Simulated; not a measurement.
The structure below was relaxed with DFT with PBEsol-D3(BJ), PAW potentials and a 420 eV plane-wave cutoff, spin-orbit coupling left out.

Space group P6₃/mmc (No. 194); a = b = 3.284 Å, c = 4.107 Å, α = β = 90.00°, γ = 120.00°

```json
[
 {"atom": "Al", "site": "2c", "symmetry": "-6m2", "x": "0.3333", "y": "0.6667", "z": "0.2500"},
 {"atom": "N", "site": "2d", "symmetry": "-6m2", "x": "0.6667", "y": "0.3333", "z": "0.2500"}
]
```

**Question.** Write out a cell with all atoms.

**Answer.** 
```xyz
4
Lattice="3.2843 0.0000 0.0000 -1.6421 2.8443 0.0000 0.0000 0.0000 4.1067" Properties=species:S:1:pos:R:3 pbc="T T T"
Al     0.0000     1.8962     1.0267
Al     1.6421     0.9481     3.0800
N      0.0000     1.8962     3.0800
N      1.6421     0.9481     1.0267
```
This is the conventional cell.

Swap products start from the parent's structure and symmetry; they can be hypothetical, and stability was not tested. AlN changed shape or symmetry markedly on relaxing and may have left the parent's structure type.
